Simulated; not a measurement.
By hand: energy of one form of Be(PN2)2 over another

This concerns the energy of one form of Be(PN2)2 over another. The value is E(A) − E(B), in meV per atom.

A: Be(PN2)2 (spinel, Fd-3m), 14 atoms in the cell; this is a structure built by hand that this text hasn't matched to a measured one.
```
BeN4P2
1.0
    0.00000     3.78114     3.78114
    3.78114     0.00000     3.78114
    3.78114     3.78114     0.00000
P Be N
4 2 8
Direct
  0.62500   0.62500   0.62500
  0.62500   0.12500   0.62500
  0.62500   0.62500   0.12500
  0.12500   0.62500   0.62500
  0.25000   0.25000   0.25000
  0.00000   0.00000   0.00000
  0.86554   0.86554   0.86554
  0.86554   0.40338   0.86554
  0.86554   0.86554   0.40338
  0.40338   0.86554   0.86554
  0.38446   0.38446   0.38446
  0.38446   0.84662   0.38446
  0.38446   0.38446   0.84662
  0.84662   0.38446   0.38446
```

B: Be(PN2)2 (R-3), 42 atoms in the cell; this is a cell from a database of computed structures that this text hasn't matched to a measured one. Conventional cell: a = b = 12.7942 Å, c = 8.4037 Å, α = β = 90.00°, γ = 120.00°.

The program with PAW potentials; structures come from PBE relaxations, nuclei static, no net charge. The program runs with its default PAW set. Other levels take these structures. The lattices are those relaxed with PBE, so at other levels the solids can be strained, which adds to the spread. Larger cells are relaxed from a start prepared with the learned potential CHGNet, on a coarser mesh till forces fall under 0.03 eV/Å, which some starts already meet. A dispersion term (D3(BJ), or D4 for r2SCAN) was computed beside these levels and is taken off wherever the name lacks it. No phonons were computed, so the higher form may be unstable once its symmetry is let go.

Total energies of the cells in eV, at zero smearing width. They compare only within one column; the weights balance every element.

```tsv
cell	atoms	weight	PBE	PBEsol
A: Be(PN2)2 (spinel)	14	+3	-6286.51884	-6177.92720
B: Be(PN2)2 (R-3)	42	−1	-18868.58578	-18540.30084
```

PBE: 3 × (-6286.51884) − (-18868.58578) = 9.029 eV; dividing by 42 atoms gives 215 meV/atom.

PBEsol: 3 × (-6177.92720) − (-18540.30084) = 6.519 eV; dividing by 42 atoms gives 155 meV/atom.

What follows from the PBE value: Against the thermal energy at 300 K, k_BT = 25.9 meV, the difference of 215.0 meV per atom is 8.3 k_BT. To turn the order at 1000 K, where k_BT = 86.2 meV, the higher one would need 2.5 k_B per atom more entropy.
